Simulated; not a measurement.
Start of a relaxation of (Ga,In)As alloy cell Ga3In5As8 (zinc blende start), prepared with a machine-learned potential:

```
CELL_PARAMETERS angstrom
     -6.03051     6.03052     6.03064
      6.03036    -6.03044     6.03042
      6.03048     6.03041    -6.03056
ATOMIC_POSITIONS crystal
  Ga 0.00599 0.25336 0.75678
  In 0.00904 0.50394 0.50138
  Ga 0.00091 0.74734 0.24401
  In 0.24231 0.99227 0.74653
  Ga 0.00007 0.99776 0.99994
  In 0.24844 0.24987 0.49570
  Ga 0.24890 0.50032 0.24689
  Ga 0.50000 0.75276 0.74995
  Ga 0.24393 0.74428 0.99739
  In 0.49869 0.99464 0.49887
  In 0.49103 0.24523 0.24877
  In 0.75807 0.50809 0.76181
  In 0.49341 0.50501 0.00013
  In 0.74974 0.75777 0.50383
  In 0.75040 0.99891 0.24624
  In 0.75889 0.25009 0.00283
  As 0.23750 0.50123 0.00153
  As 0.26372 0.75059 0.76484
  As 0.23709 0.98753 0.48777
  As 0.50092 0.25022 0.99796
  As 0.23365 0.25037 0.23584
  As 0.49980 0.51250 0.74948
  As 0.48537 0.73519 0.49869
  As 0.75076 0.98659 0.98653
  As 0.48618 0.98379 0.23565
  As 0.76194 0.24913 0.74866
  As 0.75153 0.50119 0.50098
  As 0.01412 0.76463 0.01272
  As 0.76389 0.74971 0.25029
  As 0.00023 0.01309 0.76428
  As 0.99962 0.24958 0.51359
  As 0.01383 0.51303 0.25015
```

Method: PBE (plane waves to 420 eV, PAW). No spin–orbit coupling. Its k-point mesh 3×3×3, Fermi–Dirac width 0.01 eV.

Held fixed: nothing of the cell; free forces relaxed under 0.03 eV/Å.

What does it relax into, and how much energy is released?

The energy falls by 0.064 eV, and the end has space group P1.

```
CELL_PARAMETERS angstrom
     -6.02109     6.02371     6.02499
      6.02038    -6.01762     6.01819
      6.02240     6.01892    -6.01890
ATOMIC_POSITIONS crystal
  Ga 0.00272 0.25466 0.75919
  In 0.00818 0.50409 0.50472
  Ga 0.00664 0.75224 0.24687
  In 0.24599 0.99565 0.75021
  Ga 0.99940 0.00147 0.99944
  In 0.24489 0.25000 0.49596
  Ga 0.24391 0.50035 0.24619
  Ga 0.49962 0.74744 0.74952
  Ga 0.24793 0.74778 0.00158
  In 0.49599 0.99104 0.49589
  In 0.49032 0.24545 0.24477
  In 0.75884 0.50872 0.75783
  In 0.49666 0.50458 0.00060
  In 0.75019 0.75373 0.50357
  In 0.75091 0.99543 0.24640
  In 0.75787 0.24975 0.99980
  As 0.23932 0.50314 0.00323
  As 0.26401 0.75105 0.76636
  As 0.23948 0.99060 0.49054
  As 0.50262 0.25123 0.99694
  As 0.23234 0.25147 0.23617
  As 0.50022 0.50882 0.74847
  As 0.48503 0.73285 0.49717
  As 0.75034 0.98663 0.98685
  As 0.48879 0.98542 0.23695
  As 0.75799 0.24870 0.74577
  As 0.75044 0.49885 0.49864
  As 0.01559 0.76701 0.01156
  As 0.76496 0.74800 0.25095
  As 0.00014 0.01249 0.76323
  As 0.99717 0.24863 0.51351
  As 0.01153 0.51271 0.25113
```
